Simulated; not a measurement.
Consider a 30-atom cell of (Al,Ga)2O3 started in the corundum structure, site fractions Al 0.417, Ga 0.583, short-range order +0.66 in the first shell of the mixed sites (0 is random, a negative value favours unlike neighbours), space group P3 at the end, an ordered arrangement that its symmetry holds. Its start:

```
CELL_PARAMETERS angstrom
      4.95389     0.00000     0.00000
     -2.47695     4.29020     0.00000
      0.00000     0.00000    13.41417
ATOMIC_POSITIONS crystal
  Ga 0.00000 0.00000 0.85456
  Ga 0.66667 0.33333 0.19456
  Al 0.33333 0.66667 0.51307
  Al 0.00000 0.00000 0.35495
  Ga 0.66667 0.33333 0.68580
  Ga 0.33333 0.66667 0.02860
  Al 0.00000 0.00000 0.15346
  Al 0.66667 0.33333 0.47764
  Ga 0.33333 0.66667 0.81140
  Ga 0.00000 0.00000 0.63652
  Ga 0.66667 0.33333 0.98210
  Al 0.33333 0.66667 0.31567
  O  0.02791 0.66504 0.41457
  O  0.69590 0.99772 0.74582
  O  0.34995 0.32017 0.08999
  O  0.63713 0.97209 0.41457
  O  0.30182 0.30410 0.74582
  O  0.97022 0.65005 0.08999
  O  0.97609 0.34370 0.57412
  O  0.63642 0.66573 0.91833
  O  0.29177 0.98718 0.25440
  O  0.65630 0.63240 0.57412
  O  0.33427 0.97070 0.91833
  O  0.01282 0.30458 0.25440
  O  0.36760 0.02391 0.57412
  O  0.02931 0.36358 0.91833
  O  0.69542 0.70823 0.25440
  O  0.33496 0.36287 0.41457
  O  0.00228 0.69818 0.74582
  O  0.67983 0.02978 0.08999
```

The mixing enthalpy is taken against the end members in the corundum type (which need not be the stable form of Ga2O3), relaxed in the same cell and mesh.

Method: PBE (plane waves to 420 eV, PAW). Scalar-relativistic, without spin–orbit coupling; PBE gaps are too small against experiment. Its k-point mesh 5×5×2, Fermi–Dirac width 0.01 eV.

```tsv
end member	weight	volume per atom (Å³)	PBE gap (eV)
Al2O3	0.417	8.76	5.85
Ga2O3	0.583	10.05	2.42
```

**Question.** Predict the alloy's volume, bond lengths, mixing enthalpy and gap.

**Answer.** 
```
Quantity                                                                                               Result
----------------------------------------------------------  -------------------------------------------------
volume per atom                                                                                       9.51 Å³
Ga–O bonds                                                       2.016 Å on average, from 1.918 to 2.117 (42)
Al–O bonds                                                       1.951 Å on average, from 1.874 to 2.018 (30)
mixing enthalpy per site of the mixed sublattice                                                       29 meV
departure of the mean lattice parameter from Vegard's line  under 0.15 %, inside the noise of the relaxations
PBE gap over the mesh and listed points off it                                                        3.40 eV
```
